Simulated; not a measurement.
The parent structure is CuI (space group P-3m1, No. 164; a = 4.095 Å, c = 7.212 Å; a cell from a computed database, its experimental status unchecked; layered, stacked along the Cartesian z axis).

Calculations: r2SCAN+rVV10 (PAW; 500 eV plane waves; scalar-relativistic without spin-orbit coupling).

Before the change:

The band gap comes out as 2.09 eV.

Perturbation: a free-standing slab of 2 layers (8 atoms, 4 a layer) is cut normal to the stacking axis, with 15 Å of vacuum and the in-plane cell relaxed.

Q: What happens to the excess energy per area of both faces?

A: The excess energy per area of both faces (slab less bulk energy over the cell's area: twice a surface energy) is 0.27 J/m².

Q: Estimate the in-plane electron mass of the slab.

A: The electron mass (in plane) amounts to 0.32 mₑ (at Γ).

Q: What does the calculation give for the band gap after the change?

A: The band gap goes up by 0.255 eV (2.09 eV → 2.34 eV).

Slab and bulk share the same 9×9 in-plane k-mesh, with 1 and 5 points along the stacking axis. With I present, leaving out spin-orbit coupling can change the band edges. Effective masses come from finite differences of ±0.01 Å⁻¹. Whether these cells are dynamically stable was not tested. All final runs are without spin polarisation. This is not the structure that CuI has at room temperature and ambient pressure.
